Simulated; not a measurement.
Element substitutions in TiAl3

The reference is TiAl$_{3}$ (space group I4/mmm, No. 139; a = 3.816 Å, c = 8.551 Å).

Each row replaces one element on all its sites; cell and atoms are relaxed.

Levels (PAW): PBEsol (420 eV, no spin-orbit coupling); r2SCAN (500 eV, no SOC).

Pressures by level, all at the geometries relaxed with PBEsol:

```
case      PBEsol   r2SCAN
-------  -------  -------
base     0.0 GPa  0.6 GPa
Al → Tl  0.0 GPa  2.1 GPa
Al → Sb  0.0 GPa  2.5 GPa
Al → Na  0.0 GPa  0.6 GPa
```

Single points use the geometry relaxed with PBEsol. Their cutoffs differ, which shifts pressures a little. Stability against distortions was not tested. As relaxed here, TiTl3 and Na3Ti are hypothetical phases, not in the database extracts checked. For TiSb3 in this form, whether it has been made was not checked. The final runs are not spin-polarised. An odd electron count without spin: TiTl3, TiAl3, TiSb3 and Na3Ti. TiTl3, TiSb3 and Na3Ti have a high density of states at the Fermi level and may be magnetic at this level.
